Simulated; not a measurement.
Start from Li in the bcc (W type) structure (space group Im-3m, No. 229; a = 3.434 Å; relaxed with 0.1 eV smearing). Axes: x, y, z lie along the cube axes.

Method: plane-wave PAW DFT at the PBEsol level (unnamed code 420 eV), without spin-orbit coupling.

Strains are applied to the cell and any free atomic positions relax.

One change was made to it. Results:

```json
[
 {"quantity": "energy relative to the base (free energy F)", "base": "0 meV/atom", "after": "+0.9 meV/atom"},
 {"quantity": "shortest interatomic distance", "base": "5.620 bohr", "after": "5.565 bohr"},
 {"quantity": "pressure (mean of the normal stresses, compression positive)", "base": "0.0 GPa", "after": "0.4 GPa"}
]
```

**Question.** What was done to the base?
A) uniaxial strain ε_zz = −3.00 %
B) uniaxial strain ε_zz = +2.50 %
C) uniaxial strain ε_zz = −2.00 %
D) uniaxial strain ε_zz = −1.50 %
E) uniaxial strain ε_zz = +0.50 %

**Answer.** A, uniaxial strain ε_zz = −3.00 %. For comparison, the shortest interatomic distance in the other runs: uniaxial strain ε_zz = −1.50 % gives 5.592 bohr; uniaxial strain ε_zz = +0.50 % gives 5.630 bohr; uniaxial strain ε_zz = −2.00 % gives 5.583 bohr; uniaxial strain ε_zz = +2.50 % gives 5.668 bohr.

Whether these cells are dynamically stable was not tested.
